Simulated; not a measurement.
Start of a relaxation of (GaAs)11/(InAs)9 zinc blende (110) superlattice on InAs (the substrate's cell is 0.2 % off cubic on its mesh, so the two in-plane strains differ):

```yaml
crystal:
  lattice:
    - [4.37775, 0.00000, 0.00000]
    - [0.00000, 6.17891, 0.00000]
    - [0.00000, 0.00000, 40.86792]
  atoms:
    - { symbol: Ga, position: [0.00000, 0.00000, 0.00000] }
    - { symbol: As, position: [0.50000, 0.25000, 0.00000] }
    - { symbol: Ga, position: [0.50000, 0.50000, 0.04709] }
    - { symbol: As, position: [0.00000, 0.75000, 0.04709] }
    - { symbol: Ga, position: [0.00000, 0.00000, 0.09418] }
    - { symbol: As, position: [0.50000, 0.25000, 0.09418] }
    - { symbol: Ga, position: [0.50000, 0.50000, 0.14126] }
    - { symbol: As, position: [0.00000, 0.75000, 0.14126] }
    - { symbol: Ga, position: [0.00000, 0.00000, 0.18835] }
    - { symbol: As, position: [0.50000, 0.25000, 0.18835] }
    - { symbol: Ga, position: [0.50000, 0.50000, 0.23544] }
    - { symbol: As, position: [0.00000, 0.75000, 0.23544] }
    - { symbol: Ga, position: [0.00000, 0.00000, 0.28253] }
    - { symbol: As, position: [0.50000, 0.25000, 0.28253] }
    - { symbol: Ga, position: [0.50000, 0.50000, 0.32961] }
    - { symbol: As, position: [0.00000, 0.75000, 0.32961] }
    - { symbol: Ga, position: [0.00000, 0.00000, 0.37670] }
    - { symbol: As, position: [0.50000, 0.25000, 0.37670] }
    - { symbol: Ga, position: [0.50000, 0.50000, 0.42379] }
    - { symbol: As, position: [0.00000, 0.75000, 0.42379] }
    - { symbol: Ga, position: [0.00000, 0.00000, 0.47088] }
    - { symbol: As, position: [0.50000, 0.25000, 0.47088] }
    - { symbol: In, position: [0.50000, 0.50000, 0.52120] }
    - { symbol: As, position: [0.00000, 0.75000, 0.52120] }
    - { symbol: In, position: [0.00000, 0.00000, 0.57476] }
    - { symbol: As, position: [0.50000, 0.25000, 0.57476] }
    - { symbol: In, position: [0.50000, 0.50000, 0.62832] }
    - { symbol: As, position: [0.00000, 0.75000, 0.62832] }
    - { symbol: In, position: [0.00000, 0.00000, 0.68188] }
    - { symbol: As, position: [0.50000, 0.25000, 0.68188] }
    - { symbol: In, position: [0.50000, 0.50000, 0.73544] }
    - { symbol: As, position: [0.00000, 0.75000, 0.73544] }
    - { symbol: In, position: [0.00000, 0.00000, 0.78900] }
    - { symbol: As, position: [0.50000, 0.25000, 0.78900] }
    - { symbol: In, position: [0.50000, 0.50000, 0.84256] }
    - { symbol: As, position: [0.00000, 0.75000, 0.84256] }
    - { symbol: In, position: [0.00000, 0.00000, 0.89612] }
    - { symbol: As, position: [0.50000, 0.25000, 0.89612] }
    - { symbol: In, position: [0.50000, 0.50000, 0.94968] }
    - { symbol: As, position: [0.00000, 0.75000, 0.94968] }
```

These are PBE (plane waves to 420 eV, PAW) values and carry that method's errors. Spin–orbit coupling is left out. Its k-point mesh 7×5×1, Fermi–Dirac width 0.01 eV.

Held fixed: cell quantities a, b, angles; free forces relaxed under 0.02 eV/Å.

### Question
What does it relax into, and how much energy is released?

### Answer
The energy falls by 0.441 eV, and the end has space group Pmm2, which the start had and the run cannot lower.

```yaml
crystal:
  lattice:
    - [4.37775, 0.00000, 0.00000]
    - [0.00000, 6.17891, 0.00000]
    - [0.00000, 0.00000, 41.43043]
  atoms:
    - { symbol: Ga, position: [0.00000, 0.99857, 0.99732] }
    - { symbol: As, position: [0.50000, 0.23106, 0.99762] }
    - { symbol: Ga, position: [0.50000, 0.49289, 0.04455] }
    - { symbol: As, position: [0.00000, 0.73394, 0.04421] }
    - { symbol: Ga, position: [0.00000, 0.99254, 0.09197] }
    - { symbol: As, position: [0.50000, 0.23524, 0.09223] }
    - { symbol: Ga, position: [0.50000, 0.49265, 0.13994] }
    - { symbol: As, position: [0.00000, 0.73539, 0.13984] }
    - { symbol: Ga, position: [0.00000, 0.99285, 0.18763] }
    - { symbol: As, position: [0.50000, 0.23550, 0.18770] }
    - { symbol: Ga, position: [0.50000, 0.49284, 0.23544] }
    - { symbol: As, position: [0.00000, 0.73552, 0.23544] }
    - { symbol: Ga, position: [0.00000, 0.99285, 0.28324] }
    - { symbol: As, position: [0.50000, 0.23550, 0.28318] }
    - { symbol: Ga, position: [0.50000, 0.49265, 0.33093] }
    - { symbol: As, position: [0.00000, 0.73539, 0.33104] }
    - { symbol: Ga, position: [0.00000, 0.99254, 0.37890] }
    - { symbol: As, position: [0.50000, 0.23524, 0.37865] }
    - { symbol: Ga, position: [0.50000, 0.49289, 0.42633] }
    - { symbol: As, position: [0.00000, 0.73394, 0.42667] }
    - { symbol: Ga, position: [0.00000, 0.99857, 0.47355] }
    - { symbol: As, position: [0.50000, 0.23106, 0.47325] }
    - { symbol: In, position: [0.50000, 0.50831, 0.52373] }
    - { symbol: As, position: [0.00000, 0.76516, 0.52320] }
    - { symbol: In, position: [0.00000, 0.01246, 0.57661] }
    - { symbol: As, position: [0.50000, 0.26397, 0.57719] }
    - { symbol: In, position: [0.50000, 0.51402, 0.62997] }
    - { symbol: As, position: [0.00000, 0.76402, 0.62966] }
    - { symbol: In, position: [0.00000, 0.01421, 0.68256] }
    - { symbol: As, position: [0.50000, 0.26384, 0.68269] }
    - { symbol: In, position: [0.50000, 0.51434, 0.73544] }
    - { symbol: As, position: [0.00000, 0.76409, 0.73544] }
    - { symbol: In, position: [0.00000, 0.01421, 0.78831] }
    - { symbol: As, position: [0.50000, 0.26384, 0.78818] }
    - { symbol: In, position: [0.50000, 0.51402, 0.84091] }
    - { symbol: As, position: [0.00000, 0.76402, 0.84121] }
    - { symbol: In, position: [0.00000, 0.01246, 0.89427] }
    - { symbol: As, position: [0.50000, 0.26397, 0.89369] }
    - { symbol: In, position: [0.50000, 0.50831, 0.94715] }
    - { symbol: As, position: [0.00000, 0.76516, 0.94768] }
```
